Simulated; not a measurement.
Base system: AlN in the rock salt structure (space group Fm-3m, No. 225; a = 4.0452 Å; a cell from a computed database, its experimental status unchecked). Axes: x, y, z lie along the cube axes.

One thing is altered: biaxial strain −4.14 %, plane normal [001], relaxed out of plane (Cartesian); in-plane vectors clamped, the third vector and the atoms free.

Levels (PAW): PBEsol (420 eV, no spin-orbit coupling); r2SCAN (500 eV, no SOC); HSE06 (420 eV, spin-orbit coupling left out).

One geometry, relaxed with PBEsol, under each level:

| level | band gap | lowest conduction level above the VBM at special points | hole mass | pressure |
|---|---|---|---|---|
| PBEsol | 4.56 eV | X 4.56 eV; M 5.28 eV; N 5.85 eV; Γ 5.94 eV | 0.28 mₑ out of plane, 0.98 mₑ in plane (at Γ) | 17.80 GPa |
| r2SCAN | ? | ? | ? | ? |
| HSE06 | 5.93 eV | X 5.93 eV; M 6.66 eV; N 7.31 eV; Γ 7.48 eV | – | – |

### Question
Give the withheld r2SCAN results.

### Answer

- r2SCAN, band gap: 5.45 eV
- r2SCAN, lowest conduction level above the VBM at special points: X 5.45 eV; M 6.15 eV; N 6.72 eV; Γ 6.77 eV
- r2SCAN, hole mass: 0.28 mₑ out of plane, 0.96 mₑ in plane (at Γ)
- r2SCAN, pressure: 16.76 GPa

Single points use the geometry relaxed with PBEsol. Their cutoffs differ, which shifts pressures a little. The hybrid gap comes from the SCF mesh plus the semilocal run's edge points and a few special points and is an upper bound. Effective masses come from finite differences of ±0.01 Å⁻¹. No phonon test of stability was made. This is not the structure that AlN has at room temperature and ambient pressure. Labels are those of the standard path for the cell's own space group.
